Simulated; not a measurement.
```yaml
crystal:
  lattice:
    - [33.66085, 0.00000, -0.12397]
    - [16.83043, 19.43410, 1.54960]
    - [0.00000, 0.00000, 2.97523]
  atoms:
    - { symbol: Li, position: [0.05564, 0.12610, 0.95859] }
    - { symbol: Li, position: [0.14185, 0.12542, 0.24154] }
    - { symbol: Li, position: [0.99641, 0.99767, 0.96456] }
    - { symbol: Li, position: [0.07822, 0.99878, 0.30469] }
    - { symbol: Li, position: [0.15942, 0.00324, 0.66894] }
    - { symbol: Li, position: [0.97440, 0.12394, 0.57175] }
    - { symbol: Li, position: [0.31626, 0.12257, 0.73746] }
    - { symbol: Li, position: [0.40309, 0.12177, 0.00375] }
    - { symbol: Li, position: [0.24626, 0.00243, 0.93503] }
    - { symbol: Li, position: [0.33368, 0.00029, 0.18743] }
    - { symbol: Li, position: [0.42067, 0.99958, 0.43103] }
    - { symbol: Li, position: [0.22884, 0.12471, 0.48503] }
    - { symbol: Li, position: [0.19443, 0.36739, 0.53855] }
    - { symbol: Li, position: [0.27667, 0.37065, 0.85901] }
    - { symbol: Li, position: [0.12427, 0.24753, 0.80814] }
    - { symbol: Li, position: [0.21116, 0.24693, 0.02391] }
    - { symbol: Li, position: [0.29873, 0.24422, 0.27834] }
    - { symbol: Li, position: [0.10624, 0.37023, 0.35329] }
    - { symbol: Li, position: [0.06394, 0.61829, 0.22025] }
    - { symbol: Li, position: [0.14633, 0.61890, 0.60856] }
    - { symbol: Li, position: [0.00180, 0.49208, 0.78657] }
    - { symbol: Li, position: [0.08975, 0.49115, 0.79066] }
    - { symbol: Li, position: [0.17226, 0.49279, 0.10448] }
    - { symbol: Li, position: [0.98030, 0.62255, 0.72134] }
    - { symbol: Li, position: [0.56610, 0.12733, 0.70841] }
    - { symbol: Li, position: [0.64788, 0.12609, 0.08630] }
    - { symbol: Li, position: [0.50689, 0.99890, 0.71430] }
    - { symbol: Li, position: [0.58812, 0.00106, 0.10149] }
    - { symbol: Li, position: [0.66975, 0.00075, 0.47206] }
    - { symbol: Li, position: [0.48430, 0.12623, 0.36817] }
    - { symbol: Li, position: [0.43977, 0.37934, 0.51483] }
    - { symbol: Li, position: [0.52167, 0.37995, 0.89680] }
    - { symbol: Li, position: [0.38032, 0.24902, 0.60242] }
    - { symbol: Li, position: [0.46207, 0.25248, 0.93719] }
    - { symbol: Li, position: [0.54381, 0.25349, 0.30279] }
    - { symbol: Li, position: [0.35832, 0.37532, 0.17817] }
    - { symbol: Li, position: [0.30879, 0.62826, 0.25432] }
    - { symbol: Li, position: [0.39022, 0.63222, 0.56784] }
    - { symbol: Li, position: [0.25370, 0.49675, 0.41798] }
    - { symbol: Li, position: [0.33476, 0.50192, 0.73345] }
    - { symbol: Li, position: [0.41615, 0.50611, 0.06372] }
    - { symbol: Li, position: [0.22773, 0.62309, 0.93883] }
    - { symbol: Li, position: [0.18217, 0.87599, 0.07003] }
    - { symbol: Li, position: [0.26377, 0.88079, 0.39409] }
    - { symbol: Li, position: [0.12272, 0.74567, 0.15753] }
    - { symbol: Li, position: [0.20417, 0.74969, 0.49418] }
    - { symbol: Li, position: [0.28582, 0.75436, 0.81336] }
    - { symbol: Li, position: [0.10042, 0.87253, 0.73531] }
    - { symbol: Li, position: [0.81121, 0.12470, 0.83105] }
    - { symbol: Li, position: [0.89278, 0.12424, 0.20109] }
    - { symbol: Li, position: [0.75132, 0.00029, 0.84203] }
    - { symbol: Li, position: [0.83299, 0.99957, 0.21508] }
    - { symbol: Li, position: [0.91464, 0.99891, 0.58674] }
    - { symbol: Li, position: [0.72953, 0.12543, 0.45797] }
    - { symbol: Li, position: [0.68551, 0.37618, 0.69752] }
    - { symbol: Li, position: [0.76535, 0.37813, 0.11897] }
    - { symbol: Li, position: [0.62591, 0.25137, 0.69798] }
    - { symbol: Li, position: [0.70767, 0.25065, 0.07485] }
    - { symbol: Li, position: [0.78928, 0.25012, 0.45388] }
    - { symbol: Li, position: [0.60407, 0.37664, 0.31553] }
    - { symbol: Li, position: [0.56069, 0.63291, 0.88567] }
    - { symbol: Li, position: [0.64464, 0.63154, 0.20723] }
    - { symbol: Li, position: [0.49854, 0.50672, 0.45197] }
    - { symbol: Li, position: [0.58218, 0.50245, 0.95088] }
    - { symbol: Li, position: [0.66220, 0.50560, 0.44519] }
    - { symbol: Li, position: [0.47274, 0.63385, 0.88157] }
    - { symbol: Li, position: [0.43824, 0.87747, 0.86421] }
    - { symbol: Li, position: [0.52472, 0.87736, 0.11374] }
    - { symbol: Li, position: [0.36806, 0.75762, 0.13379] }
    - { symbol: Li, position: [0.45626, 0.75477, 0.31892] }
    - { symbol: Li, position: [0.54200, 0.75642, 0.51673] }
    - { symbol: Li, position: [0.35135, 0.87807, 0.64840] }
    - { symbol: Li, position: [0.93367, 0.37296, 0.85046] }
    - { symbol: Li, position: [0.02050, 0.36857, 0.15568] }
    - { symbol: Li, position: [0.87004, 0.25097, 0.84654] }
    - { symbol: Li, position: [0.95153, 0.25141, 0.23881] }
    - { symbol: Li, position: [0.03779, 0.24764, 0.55876] }
    - { symbol: Li, position: [0.84710, 0.37825, 0.52069] }
    - { symbol: Li, position: [0.81789, 0.61981, 0.82726] }
    - { symbol: Li, position: [0.90029, 0.61939, 0.22704] }
    - { symbol: Li, position: [0.74460, 0.50518, 0.84505] }
    - { symbol: Li, position: [0.83120, 0.49932, 0.16290] }
    - { symbol: Li, position: [0.91785, 0.49345, 0.46514] }
    - { symbol: Li, position: [0.73129, 0.62567, 0.50945] }
    - { symbol: Li, position: [0.69246, 0.87402, 0.82605] }
    - { symbol: Li, position: [0.77321, 0.87488, 0.21871] }
    - { symbol: Li, position: [0.62883, 0.75203, 0.82197] }
    - { symbol: Li, position: [0.71539, 0.74674, 0.15170] }
    - { symbol: Li, position: [0.79714, 0.74686, 0.55345] }
    - { symbol: Li, position: [0.61097, 0.87357, 0.43371] }
    - { symbol: Li, position: [0.93658, 0.87363, 0.97458] }
    - { symbol: Li, position: [0.01868, 0.87151, 0.36972] }
    - { symbol: Li, position: [0.87699, 0.74881, 0.97494] }
    - { symbol: Li, position: [0.95842, 0.74836, 0.35694] }
    - { symbol: Li, position: [0.04081, 0.74506, 0.77560] }
    - { symbol: Li, position: [0.85483, 0.87435, 0.59772] }
```

Relaxed with PBE.

Which line defects does this cell hold, and where do they run?

Li (bcc), 1/2<111> screw dipole: two lines along the third cell vector, Burgers vector (0.00, 0.00, -2.98) Å and its opposite, glide plane {110}, near (x, y) = (10, 11) Å and (28, 11) Å.
